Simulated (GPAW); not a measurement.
GPAW run on MgO (I4mm, 2 atoms in the cell): self-consistent single point.

Level of theory: PBE, GPAW PAW datasets PBE (gpaw-data 1.0.1) (plane waves; GPAW).

```yaml
crystal:
  lattice:
    - [0.00000, 2.09869, 2.09869]
    - [2.09869, 0.00000, 2.09869]
    - [2.09869, 2.09869, 0.00000]
  atoms:
    - { symbol: Mg, position: [0.01191, 0.01191, 0.98809] }
    - { symbol: O, position: [0.50000, 0.50000, 0.50000] }
```

Reference input (self-consistent single point, DFT PBE, plane waves, GPAW PAW datasets PBE (gpaw-data 1.0.1)): mode = pw; ecut = 950 eV; xc = PBE; kpts = 5 5 5; mesh shift (steps) = 0 0 0; occupations.name = fermi-dirac; occupations.width = 0.02 eV; nbands = -8; convergence.density = 1e-05 e/electron; convergence.bands = -6; symmetry.symmorphic = false; symmetry.tolerance = 0.0005. This run's input differs from it in these lines:

```diff
@@ -14,3 +14,3 @@
             xc='PBE',
-            kpts=(5, 5, 5),
+            kpts=(19, 19, 19),
             occupations=FermiDirac(0.02),
```

Output (repeated stretches shortened):

```
     iter     time        total  log10-change:
                         energy   eigst   dens
iter:   1 --:--:--   -13.494299   +1.10
iter:   2 --:--:--   -13.151659   +0.09  -1.03
iter:   3 --:--:--   -12.210490   -1.09  -1.08
iter:   4 --:--:--   -12.206873   -1.90  -1.39
iter:   5 --:--:--   -12.192579   -2.20  -1.61
iter:   6 --:--:--   -12.193407   -3.24  -2.50
iter:   7 --:--:--   -12.192167c  -4.30  -2.48
iter:   8 --:--:--   -12.191728c  -4.08  -2.77
iter:   9 --:--:--   -12.191604c  -4.50  -3.12
iter:  10 --:--:--   -12.191537c  -5.40  -3.32
iter:  11 --:--:--   -12.191537c  -7.28  -4.85
iter:  12 --:--:--   -12.191537c  -8.59c -4.88
iter:  13 --:--:--   -12.191537c  -9.03c -4.88
iter:  14 --:--:--   -12.191537c  -8.54c -4.74
iter:  15 --:--:--   -12.191537c  -9.54c -5.00
iter:  16 --:--:--   -12.191537c  -9.07c -5.02c
Converged after 16 iterations.

Dipole moment: (-0.000000, 0.000000, -0.402639) |e|*Ang

Energy contributions relative to reference atoms: (reference = -7490.497190)

Kinetic:        +13.245306
Potential:      -11.205803
External:        +0.000000
XC:             -14.423324
Entropy (-ST):   -0.000000
Local:           +0.192284
SIC:             +0.000000
--------------------------
Free energy:    -12.191537
Extrapolated:   -12.191537

Showing only first 2 kpts
 Kpt  Band  Eigenvalues  Occupancy
  0     6      4.98581    2.00000
  0     7      4.98581    2.00000
  0     8      9.85567    0.00000
  0     9     20.88367    0.00000

  1     6      4.94030    2.00000
  1     7      4.94134    2.00000
  1     8     10.11155    0.00000
  1     9     20.27915    0.00000

Fermi level: 5.53837

Gap: 4.870 eV
Transition (v -> c):
  (s=0, k=0, n=7, [0.00, 0.00, 0.00]) -> (s=0, k=0, n=8, [0.00, 0.00, 0.00])
No difference between direct/indirect transitions
Energy (eV): -12.191537

Forces in eV/Ang:
  0 Mg    0.00000    0.00000   -0.29832
  1 O     0.00000    0.00000    0.29837

Stress tensor:
    -0.041307     0.000000    -0.000000
     0.000000    -0.041307     0.000000
    -0.000000     0.000000    -0.047337
Stress (GPa, Voigt): [-6.6181 -6.6181 -7.5843  0.     -0.      0.    ]
```

The run converged in 16 iterations. GPAW prints stress with tension positive. Against the reference run the free energy drops by 1.0 meV/atom, the largest force stays at 0.298 eV/Å and the gap on the mesh hardly changes (4.868 to 4.870 eV).

At such cutoffs GPAW's stress carries a finite-basis (Pulay) error, which enters relaxed cells too; its log prints stress with tension positive.

The starting cell has typed, rounded lattice constants, without a prior relaxation at this level. Its lattice was rescaled by up to half a per cent. One atom was moved a little off its site on purpose.

Cost on one core of a shared machine: roughly 7 min.
